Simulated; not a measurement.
The reference is YOF (space group P4/nmm, No. 129; a = 3.811 Å, c = 5.421 Å; a cell from a computed database, its experimental status unchecked).

The change: a hydrostatic pressure of 0.7 GPa.

Levels (PAW): PBEsol (420 eV, scalar-relativistic without spin-orbit coupling); PBEsol+SOC (420 eV, spin-orbit coupling included).

The geometry is relaxed with PBEsol.

| Quantity | Result |
|---|---|
| PBEsol band gap | 5.05 eV |
| PBEsol electron mass | 0.68 mₑ along c, 0.47 mₑ across (at Γ) |
| PBEsol smallest direct gap | 5.31 eV |

**Question.** How does going to PBEsol+SOC change the band gap, electron mass and smallest direct gap?

**Answer.** The band gap stays 5.05 eV; the electron mass stays 0.68 mₑ along c, 0.47 mₑ across (at Γ); the smallest direct gap falls by 0.02 eV, from 5.31 eV to 5.29 eV.

Single points use the geometry relaxed with PBEsol. The spin-orbit shifts are approximate. Load acts through the strain it causes; cell and atoms are relaxed under it. Effective masses come from finite differences of ±0.01 Å⁻¹. Whether these cells are dynamically stable was not tested.
